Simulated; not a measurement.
Consider the energy of one form of ZrO2 over another. The value is E(A) − E(B), in meV per atom.

A: ZrO2 (Cmmm), 12 atoms in the cell, strained: lattice held at the given values; this is a structure built by hand that this text hasn't matched to a measured one, k-point mesh 10×5×4 on the run's own vectors.
```xyz
12
Lattice="3.1113 0.0000 0.0000 0.0000 6.3392 0.0000 0.0000 0.0000 7.3417" Properties=species:S:1:pos:R:3 pbc="T T T"
Zr     0.0000     0.0000     0.0000
Zr     1.5557     0.0000     3.6709
O      0.0000     5.1173     3.6709
O      0.0000     1.2219     3.6709
O      1.5557     0.0000     1.4489
O      1.5557     0.0000     5.8928
Zr     0.0000     3.1696     3.6709
Zr     1.5557     3.1696     0.0000
O      0.0000     1.9477     0.0000
O      0.0000     4.3915     0.0000
O      1.5557     3.1696     5.1197
O      1.5557     3.1696     2.2220
```

B: ZrO2 (P2₁/c), 12 atoms in the cell, k-point mesh 8×8×6 on the run's own vectors.
```
CELL_PARAMETERS angstrom
      5.18954     0.00000    -0.01196
      0.00000     5.24210     0.00000
     -0.89210     0.00000     5.30369
ATOMIC_POSITIONS crystal
  Zr 0.72423 0.95621 0.78997
  Zr 0.27577 0.04379 0.21003
  Zr 0.27577 0.45621 0.71003
  Zr 0.72423 0.54379 0.28997
  O  0.06499 0.17363 0.84999
  O  0.93501 0.82637 0.15001
  O  0.93501 0.67363 0.65001
  O  0.06499 0.32637 0.34999
  O  0.54902 0.25676 0.02446
  O  0.45098 0.74324 0.97554
  O  0.45098 0.75676 0.47554
  O  0.54902 0.24324 0.52446
```

Plane-wave PAW calculations with the program, its default PAW set, cutoff 420 eV, 500 eV for r2SCAN. The structures are at rest with PBE, within the held lattices; other levels are single points on them. HSE06 runs on coarser k-point meshes, mended by the PBE difference between the two meshes. Neutral cells; Fermi-Dirac smearing of at most 0.05 eV in the solids, energies taken to zero width. The lattices are those relaxed with PBE or held as stated, so at other levels the solids can be strained, which adds to the spread. A dispersion term (D3(BJ), or D4 for r2SCAN) was computed beside these levels and is taken off wherever the name lacks it. No zero-point or thermal terms. The structures are the rest points that the relaxations reached, not proven lowest. No phonons were computed, so the higher form may be unstable once its symmetry is let go.

Q: What value does PBE give?

A: 307 meV/atom for A less B, so ZrO2 (P2₁/c) (B) lies lower.

Q: How does the value move with the functional?

A: 
```tsv
Level	value (meV/atom)	less PBE
r2SCAN	313	6
HSE06	285	-22
```

The levels span 28 meV/atom, from HSE06 (285) to r2SCAN (313).
